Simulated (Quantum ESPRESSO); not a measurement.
## Several settings converged on La₂O₃ (P3m1, 5 atoms in the cell)

```
La2O3
1.0
    1.97985    -3.42920     0.00000
    1.97985     3.42920     0.00000
    0.00000     0.00000     6.16065
La O
2 3
Direct
  0.33333   0.66667   0.25512
  0.66667   0.33333   0.75300
  0.00000   0.00000   0.00000
  0.33333   0.66667   0.64700
  0.66667   0.33333   0.35300
```

Base method: PBE, GBRV 1.5 ultrasoft (PBE) pseudopotentials (plane waves; Quantum ESPRESSO 7.5).

Base settings: ecutwfc = 40 Ry; ecutrho = 200 Ry; occupations = smearing; smearing = fermi-dirac; degauss = 0.0036749 Ry; potentials = {La: la_pbe_v1.uspp.F.UPF, O: o_pbe_v1.2.uspp.F.UPF}; K_POINTS = automatic 3 3 2 0 0 0; conv_thr = 1e-10 Ry; mixing_beta = 0.7.

The count of work is k-points × plane waves × bands × iterations; it is no time. 

**The plane-wave cutoff**

Moved along: ecutrho.

The second cell is the first with its lattice scaled by 0.98.

The mesh stays at the base's, so the ladder's end is converged at best in this setting alone.

Only quantities that move along the ladder and can be compared are tabulated; the gap is left out on so coarse a mesh.

```csv
ecutwfc,free energy less the last step's (meV/atom),energy of the compressed cell less the first (meV/atom),pressure (GPa),largest difference of a force vector from the last step's (eV/Å),count of work / last
14 Ry,8413.22,-33.58,-174.47,1.729,0.047
18 Ry,3214.87,-32.33,-95.60,0.240,0.081
22 Ry,1039.05,20.39,-41.73,0.065,0.11
40 Ry,9.00,26.79,0.12,0.001,0.29
96 Ry,0.00,26.60,0.08,0.000,1.0
```

Coarsest ecutwfc that holds the pressure within 0.2 GPa of the last step, with all finer ones: 40 Ry, at 0.29 of the last step's count of work; the step before is off by 42 GPa.

Coarsest ecutwfc that holds the forces within 0.01 eV/Å of the last step, with all finer ones: 40 Ry, at 0.29 of the last step's count of work; the step before is off by 0.065 eV/Å.

Coarsest ecutwfc that holds the free energy within 5 meV/atom: not settled: the last two steps still differ by 9.0 meV/atom, over half the tolerance, so the ladder does not show it.

At the lowest cutoff the pressure lies 175 GPa under the last step's, the usual sign of Pulay stress in an incomplete plane-wave basis.

**The density cutoff**

The second cell is the first with its lattice scaled by 0.98.

The mesh stays at the base's, so the ladder's end is converged at best in this setting alone.

Only quantities that move along the ladder and can be compared are tabulated; the gap is left out on so coarse a mesh.

| ecutrho | free energy less the last step's (meV/atom) | energy of the compressed cell less the first (meV/atom) | pressure (GPa) | largest difference of a force vector from the last step's (eV/Å) |
|---|---|---|---|---|
| 80 Ry | -9.50 | 27.07 | 0.59 | 0.015 |
| 160 Ry | 0.15 | 26.76 | 0.11 | 0.000 |
| 200 Ry | 0.10 | 26.79 | 0.12 | 0.000 |
| 640 Ry | 0.00 | 26.78 | 0.11 | 0.000 |

Coarsest ecutrho that holds the forces within 0.005 eV/Å of the last step, with all finer ones: 160 Ry; the step before is off by 0.015 eV/Å.

Coarsest ecutrho that holds the energy of the compressed cell less the first within 0.2 meV/atom of the last step, with all finer ones: 160 Ry; the step before is off by 0.28 meV/atom.

Coarsest ecutrho that holds the free energy within 2 meV/atom of the last step, with all finer ones: 160 Ry; the step before is off by 9.5 meV/atom.

The energy difference between the two cells stays within 1 meV/atom of the last step's from 80 Ry on, the total only from 160 Ry on: much of the error is common to both cells and cancels.

On the base run: the starting cell has typed, rounded lattice constants, without a prior relaxation at this level. Its lattice was rescaled by up to half a per cent. One atom was moved a little off its site on purpose.
